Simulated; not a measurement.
A series of runs on FeNi2S4 (Fd-3m, 14 atoms in the cell)

```
CELL_PARAMETERS angstrom
      0.00000     4.73250     4.73250
      4.73250     0.00000     4.73250
      4.73250     4.73250     0.00000
ATOMIC_POSITIONS crystal
  Fe 0.75000 0.75000 0.75000
  Fe 0.50000 0.50000 0.50000
  Ni 0.12500 0.12500 0.12500
  Ni 0.62500 0.12500 0.12500
  Ni 0.12500 0.12500 0.62500
  Ni 0.12500 0.62500 0.12500
  S  0.88400 0.88400 0.88400
  S  0.90200 0.36600 0.36600
  S  0.88400 0.88400 0.34800
  S  0.36600 0.90200 0.36600
  S  0.34800 0.88400 0.88400
  S  0.36600 0.36600 0.36600
  S  0.88400 0.34800 0.88400
  S  0.36600 0.36600 0.90200
```
Moments meant for the start (each program seeds them in its own way; μB, in the order of the atoms Fe Fe Ni Ni Ni Ni S S S S S S S S): 4.0 4.0 2.0 2.0 2.0 2.0 0.0 0.0 0.0 0.0 0.0 0.0 0.0 0.0.

Base run A: PBEsol, default PAW files made with PBE, self-consistent single point.

Its settings: basis.ecutwfc = 420 eV; kpoints.mp_grid.grid = 4 4 4; hamiltonian.xc = pbesol; hamiltonian.pseudopotentials = {kind: paw} (the program's default PAW files); magnetization.spin_polarized = true; scf.occupations.method = gaussian; scf.occupations.width = 0.2 eV.

The starting cell comes from a database of published, mostly measured structures (it also holds non-ambient and calculated ones), without a prior relaxation at this level. The magnetic order is the one reached from the typed start; others were not searched systematically. The parallel start was not kept: the runs ended ferrimagnetic, with about 1.9 μB on each Fe and -0.3 μB on each Ni. The cell is an ordered normal spinel with all Fe on the tetrahedral sites, whereas in the real mineral violarite Fe sits mainly on the octahedral ones. In the base run, with a pressure of about -5 GPa the cell is away from its equilibrium volume at this level. The program's pressure includes its estimate of the finite-basis (Pulay) stress.

A dash stands where there is no value to compare (another energy zero or no entropy term, no result, no spin, no clean gap, or a mesh too coarse for one). 

Run A gave: pressure (GPa) -5.19; largest force (eV/Å) 0.485; size of the net moment (μB/atom) 0.19.

Runs:
- B: hamiltonian.dispersion: default → d3bj [PBEsol-D3BJ]
- C: hamiltonian.dispersion: default → d3bjatm [PBEsol-D3BJ-ATM]
- D: hamiltonian.dispersion: default → d4 [PBEsol-D4]

Question: What does run B change against A?

Answer: The pressure goes from -5.19 to -8.67 GPa, the largest force goes from 0.485 to 0.498 eV/Å and the size of the net moment stays at 0.19 μB/atom.

Question: What does run C change against A?

Answer: The pressure goes from -5.19 to -8.06 GPa, the largest force goes from 0.485 to 0.496 eV/Å and the size of the net moment stays at 0.19 μB/atom.

Question: What does run D change against A?

Answer: The pressure goes from -5.19 to -7.55 GPa, the largest force goes from 0.485 to 0.497 eV/Å and the size of the net moment stays at 0.19 μB/atom.

```csv
run,pressure (GPa),largest force (eV/Å),size of the net moment (μB/atom),dispersion energy (eV/atom)
A,-5.19,0.485,0.19,–
B,-8.67,0.498,0.19,-0.335
C,-8.06,0.496,0.19,-0.305
D,-7.55,0.497,0.19,-0.240
```

Left out of this page: 1 run of the series held back from this collection.

Keys are those of the program.
